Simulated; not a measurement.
Start of a relaxation of BP-ML on MoS2 (MoS2 trigonal-prismatic (1H); BP-ML is planar boron phosphide; with S of the lower layer towards B/P of the upper; BP-ML a predicted or substrate-bound sheet, here free; layers strained to one cell):

```
CELL_PARAMETERS angstrom
      3.15398     0.00000     0.00000
     -1.57699     2.73143     0.00000
      0.00000     0.00000    24.47000
ATOMIC_POSITIONS crystal
  S  0.66667 0.33333 0.36780
  Mo 0.33333 0.66667 0.43155
  S  0.66667 0.33333 0.49530
  B  0.66667 0.33333 0.63220
  P  0.00000 0.00000 0.63220
```

Calculation: PBE (plane waves to 420 eV, PAW). Scalar-relativistic, without spin–orbit coupling; the runs are not spin-polarised. Its k-point mesh 12×12×1, Fermi–Dirac width 0.01 eV. A dipole correction is on.

Without a dispersion term the force test is met over a range of spacings. Held fixed: the whole cell; free forces relaxed under 0.012 eV/Å.

### Question
What does it relax into, and how much energy is released?

### Answer
The energy falls by 0.069 eV, and the end has space group P3m1, which the start had and the run cannot lower; the largest move of an atom within the cell is 0.716 Å (B4).

```
CELL_PARAMETERS angstrom
      3.15398     0.00000     0.00000
     -1.57699     2.73143     0.00000
      0.00000     0.00000    24.47000
ATOMIC_POSITIONS crystal
  S  0.66667 0.33333 0.34775
  Mo 0.33333 0.66667 0.41204
  S  0.66667 0.33333 0.47632
  B  0.66667 0.33333 0.66148
  P  0.00000 0.00000 0.66145
```
